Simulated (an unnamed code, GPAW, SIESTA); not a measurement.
## Code comparison for BaF₂ (Fm-3m, 3 atoms in the cell)

Band-structure calculation.

```
CELL_PARAMETERS angstrom
      0.00000     3.03660     3.03660
      3.03660     0.00000     3.03660
      3.03660     3.03660     0.00000
ATOMIC_POSITIONS crystal
  Ba 0.00000 0.00000 0.00000
  F  0.25000 0.25000 0.25000
  F  0.75000 0.75000 0.75000
```

Shared settings, as the unnamed code writes them: kpoints.mp_grid.grid = 8 8 8; scf.occupations.method = fermi_dirac; scf.occupations.width = 0.0037 Ry. Potentials and cutoffs stand in the table.

```json
[
 {"code": "unnamed code", "model": "PBE, PAW files", "gap along the path (eV)": "7.10", "smallest direct gap (eV)": "7.24", "cutoff": "30.9 Ry"},
 {"code": "GPAW", "model": "PBE, GPAW PAW datasets PBE (gpaw-data 1.0.1)", "gap along the path (eV)": "7.05", "smallest direct gap (eV)": "7.18", "cutoff": "900 eV"},
 {"code": "SIESTA", "model": "GGA PBE, numerical atomic orbitals TZP, PseudoDojo PBE standard norm-conserving potentials (rewritten from UPF to PSML)", "gap along the path (eV)": "6.55", "smallest direct gap (eV)": "6.63", "cutoff": "grid 350 Ry"}
]
```

The spread over the programs that give each value: gap along the path within 0.55 eV; smallest direct gap within 0.61 eV.

SIESTA uses small atom-centred bases, whose incompleteness enters pressures, forces and empty levels differently from a plane-wave cutoff.

In the gap along the path, SIESTA stands apart from the plane-wave programs.

The starting cell comes from a database of computed structures (which also holds hypothetical and non-ambient phases and stackings), without a prior relaxation at this level. Its lattice was rescaled by a random factor within 2.5 % of one.

Left out of this page: Quantum ESPRESSO and Elk (not drawn, or without a comparable value); ABINIT (failed or unconverged).

Keys are those of the unnamed code.
